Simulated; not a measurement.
BaSi2 (P4₃32, No. 212, 12 atoms in the cell; start mp-7275; a measured phase of this formula has another space group), treated with HSE06 (PAW).

Run with plane-wave cutoff 460 eV, 4×4×4 k mesh, Fermi–Dirac smearing 0.01 eV, scalar-relativistic PAW data made under PBE.

Cell (relaxed with PBEsol):

```xyz
12
Lattice="6.6630 0.0000 0.0000 0.0000 6.6630 0.0000 0.0000 0.0000 6.6630" Properties=species:S:1:pos:R:3 pbc="T T T"
Ba     4.1644     2.4986     5.8301
Ba     2.4986     5.8301     4.1644
Ba     5.8301     4.1644     2.4986
Ba     0.8329     0.8329     0.8329
Si     5.5363     5.5363     5.5363
Si     6.1240     0.5390     3.8705
Si     4.4582     1.1267     2.2048
Si     3.8705     6.1240     0.5390
Si     2.2048     4.4582     1.1267
Si     2.7925     2.7925     2.7925
Si     1.1267     2.2048     4.4582
Si     0.5390     3.8705     6.1240
```

Problem. Predict the smallest gap on this k mesh and the Γ–Γ gap.

Solution. 
* **smallest gap on the k mesh**: 0.37 eV (direct, at k = (0, 0, 1/4); only an upper bound on the band gap, which can be much smaller or closed between the points of so coarse a mesh)
* **Γ–Γ gap**: 1.60 eV

Note: cell and atoms aren't relaxed at this level (pressure 1.4 GPa).

Spin–orbit coupling is not included.

Static lattice: no zero-point or thermal effects.

A start named mp-… is a Materials Project structure, which need not be a measured phase.
